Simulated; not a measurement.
## Energy of reversing the handedness of one chain in four in Se (P3₁21): levels of theory

This concerns the energy, per cell of 12 atoms, of turning one of the four helical chains in Se (P3₁21) into a helix of the opposite handedness. Reaction: 12 Se (P3₁21) → cell A.

A: a supercell of 12 sites of Se (P3₁21) with one of its four chains wound the other way. The chain started as an evenly spaced helix of the opposite hand and its atoms were then relaxed, so there is no vacancy or interstitial (the Se on the twofold axis has 2 Se at 2.36 Å); spin state with PBE: run without spin.

The program with PAW potentials; structures come from PBE+D3(BJ) relaxations, nuclei static, no net charge. The program runs with its PAW set soft_1. Other levels take these structures. HSE06 runs on coarser k-point meshes, mended by the PBE difference between the two meshes. Cell A keeps the lattice of the perfect crystal relaxed with PBE+D3(BJ); only its atoms were relaxed. That lattice (a = 4.07 Å with PBE+D3(BJ)) packs the chains clearly closer than in real Se, and the reversed chain can't push its neighbours apart by widening the cell, so the energies are likely too high for real Se. At other levels the solids can also be strained, which adds to the spread. The cell is small, so this is an ordered array of reversed chains rather than an isolated one. Cell A has symmetry C2 and got no random move, so less symmetric positions, which may lie lower, weren't tried.

```tsv
Method	value (eV)
PBE+D3(BJ)	1.56
LDA	1.35
PBEsol	(withheld)
RPBE	1.56
HSE06+D3(BJ)	(withheld)
```

Some entries are withheld; supply them.


- PBEsol, value (eV): 1.41
- HSE06+D3(BJ), value (eV): 1.59

The levels span 0.24 eV, from LDA (1.35) to HSE06+D3(BJ) (1.59).

Rough cost of one single point on cell A, against PBEsol's on the same shared machine and with each level's own mesh and cutoff: HSE06 about 5 times (HSE06 on a 2×2×4 mesh, the others on 4×4×6).
